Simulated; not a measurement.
**A computed series for HfN: response to strain**

Take HfN in the rock salt structure (space group Fm-3m, No. 225; a = 4.5482 Å; relaxed with 0.1 eV smearing) as the base. Axes: x, y, z lie along the cube axes.

Strains are applied to the cell and any free atomic positions relax; under biaxial strain the out-of-plane vector relaxes too.

The values are results of PBE, no spin-orbit coupling, not measurements.

Notes on the quantities. energy relative to the base: free energy F; in-plane stress: mean in-plane stress (compression positive).

| variant | energy relative to the base | in-plane stress | ratio −ε⊥/ε∥ |
|---|---|---|---|
| base | 0 meV/atom | – | – |
| biaxial strain −3.00 %, plane normal [001], relaxed out of plane | +47 meV/atom | +23.3 GPa | 0.40 |
| biaxial strain −2.00 %, plane normal [001], relaxed out of plane | +20 meV/atom | +14.5 GPa | 0.39 |
| biaxial strain −1.50 %, plane normal [001], relaxed out of plane | +11 meV/atom | +10.5 GPa | 0.39 |
| biaxial strain −1.00 %, plane normal [001], relaxed out of plane | ___ | ___ | 0.39 |
| biaxial strain −0.50 %, plane normal [001], relaxed out of plane | +1.2 meV/atom | +3.3 GPa | – |
| biaxial strain +0.50 %, plane normal [001], relaxed out of plane | +1.2 meV/atom | -3.1 GPa | – |
| biaxial strain +1.00 %, plane normal [001], relaxed out of plane | +4.5 meV/atom | -6.0 GPa | 0.38 |
| biaxial strain +2.50 %, plane normal [001], relaxed out of plane | +27 meV/atom | -13.6 GPa | 0.37 |
| biaxial strain +3.00 %, plane normal [001], relaxed out of plane | +38 meV/atom | -15.7 GPa | 0.37 |

Question: Fill in the withheld entries from the trend.

Answer: 
- biaxial strain −1.00 %, plane normal [001], relaxed out of plane, energy relative to the base: +4.9 meV/atom
- biaxial strain −1.00 %, plane normal [001], relaxed out of plane, in-plane stress: +6.8 GPa

Whether these cells are dynamically stable was not tested. The final runs are not spin-polarised. An odd electron count without spin: HfN.
